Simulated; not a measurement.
A calculation on Si (R-3, No. 148, 8 atoms in the primitive rhombohedral cell, a and c given for the hexagonal axes; start mp-571520; another form than the element's usual one) returned lattice constant a 9.414 Å, lattice parameter c 5.650 Å, cohesive energy 4.64 eV/atom.

Q: Which level of theory produced these numbers?
(A) PBEsol
(B) r²SCAN+rVV10
(C) LDA
(D) PBE-D3(BJ)

A: B, r²SCAN+rVV10

The others give: PBE-D3(BJ) 9.340 Å, 5.576 Å, 4.75 eV/atom; LDA 9.317 Å, 5.577 Å, 5.17 eV/atom; PBEsol 9.364 Å, 5.604 Å, 4.82 eV/atom.

Unless a cell is named, each level is at its own relaxed cell (LDA 17.47, PBE-D3(BJ) 17.55, PBEsol 17.73, r²SCAN+rVV10 18.07 Å³/atom).

Caveats: the relaxation could not lower the start's symmetry, so the cell can be a saddle point above a distorted one (PBE-D3(BJ), LDA, PBEsol, r²SCAN+rVV10). The program's density-functional and Hartree–Fock values are scalar-relativistic unless marked +SOC, with PAW data made under PBE.

A start named mp-… is a Materials Project structure, which need not be a measured phase.
